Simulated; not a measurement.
Terminations of the (001) surface of zinc-blende AlSb, measured from the surface 'β2(2x4): two Sb dimers on top, one in the trench'. Atoms come from or go to: Al: fcc Al, Sb: rhombohedral Sb. ΔE is the energy of forming the row's surface from that one (the two elements can't both be in equilibrium with AlSb, so ΔE includes the heat of forming any AlSb added or removed, and its sign alone doesn't tell which surface is more stable); the vacuum level's shift is aligned on the shared bottom. No zero-point or thermal terms. These are constructed structures in small cells; real faces may alloy, dewet or reconstruct in larger ones, and not all known structures of the face are among them. Slabs of about 13 Å with all that they carry, Fermi-Dirac smearing of 0.025 eV. Bottom of the slabs: anion dimers, one H a dimer. Relaxed from the named starts with such symmetry as they have, on meshes of like density; energies extrapolated to zero smearing; no spin-orbit coupling, no U. Spin-polarised runs, if any, are marked in brackets, and their order is one that fits the cell; the others ran without spin. A dash marks a value that is undefined for that row (no clear gap, or no work function of a gapped slab) or was not read reliably on its mesh.

Calculation: PBE (plane waves to 420 eV, PAW).

```tsv
surface	atoms added per 1x1	ΔE per 1x1 (eV)	slab gap (eV)	shift of the vacuum level (eV)
α2(2x4): one Sb dimer on top, one in the trench	-0.25 Sb	(withheld)	0.79	-0.20
(2x4) single Al dimer on a full Al plane	+0.5 Al, -0.5 Sb	0.55	–	-0.43
α(2x4): two Sb dimers and two Al-Al bonds	+0.25 Al	0.17	0.64	0.06
β(2x4): three Sb dimers	+0.25 Al, +0.25 Sb	(withheld)	0.66	0.29
β2(2x4): two Sb dimers on top, one in the trench	none	0.00	0.96	0.00
β(4x2): three Al dimers	-0.5 Sb	(withheld)	–	-0.41
```

Question: Complete the blanks.

Answer: 
- α2(2x4): one Sb dimer on top, one in the trench, ΔE per 1x1 (eV): 0.14
- β(2x4): three Sb dimers, ΔE per 1x1 (eV): -0.05
- β(4x2): three Al dimers, ΔE per 1x1 (eV): 0.33
